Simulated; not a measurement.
# N on the C site (N_C) in lonsdaleite (hexagonal diamond, metastable C, P6_3/mmc)

Level of theory: PBE, PAW (plane waves to 420 eV). The supercell holds 128 host sites (4×4×2 repeats of a cell of 4 atoms), with a 2×2×2 Γ-centred k-point sampling for the final energies. Site at the start: the C site. Finite-size correction: monopole term and site-potential alignment. Dielectric constants: PBE linear response of the host. Host gap at this level: 3.35 eV. Finite-size and sampling errors can reach tenths of an eV here. Levels are measured in PBE's own, too narrow, gap. Spin–orbit coupling is left out. Each state is the lowest found from its start.

Formation energies E_f are given with the Fermi level at the valence-band maximum. Chemical conditions: host crystal and elements as references (Δμ(C) = 0.16 eV, Δμ(N) = 0.00 eV; N taken from its element, since no compound that bounds it was computed at this level; only phases computed here count, gases as isolated molecules at 0 K). Reference phases: C: graphite, N: N2 molecule in a box.

Charges with a result: +2, +1, 0, −1, −2. Others weren't obtained, and one of them could lie lower, also by skipping a charge.

| charge | moment (μB) | point group | largest move off a lattice site (Å) | image correction with alignment (eV) | E_f, host crystal and elements as references (eV) |
|---|---|---|---|---|---|
| +2* | quenched | – | 0.02 | – | – |
| +1 | not spin-polarised | C3v | 0.02 | 0.38 | 1.50 |
| 0 | 1.0 | Cs | 0.27 | 0.00 | 3.87 |
| −1† | not spin-polarised | – | 0.35 | 0.35 | – |
| −2* | quenched | Cs | 0.35 | – | – |

* At this level the carrier isn't localised at the defect: at charge +2 holes occupy the valence band; at charge −2 electrons occupy the conduction band. Such a state is shallow or no state of the defect, and this cell gives it no level.

† Not settled in this cell, so no level is given: charge −1: level within 0.1 eV of a band edge or past it.

Point groups are those of the whole cell at tolerances of 0.03 and 0.1 Å ("near" where only the looser one holds); none is given for unsettled states.

Starting moments that weren't kept: charge +2 began with 1 μB and ended with 0.0; charge −2 began with 1 μB and ended with 0.0.

Transition levels above the valence-band maximum: ε(+1/0) = 2.37 eV. On the lower envelope of the bound states, inside the gap: (+1/0) at 2.37 eV.

Flagged in the runs: a doubtful potential alignment, a host whose relaxation on this sampling wasn't shown to rest.

All states together cost around 3 core-hours (rough).
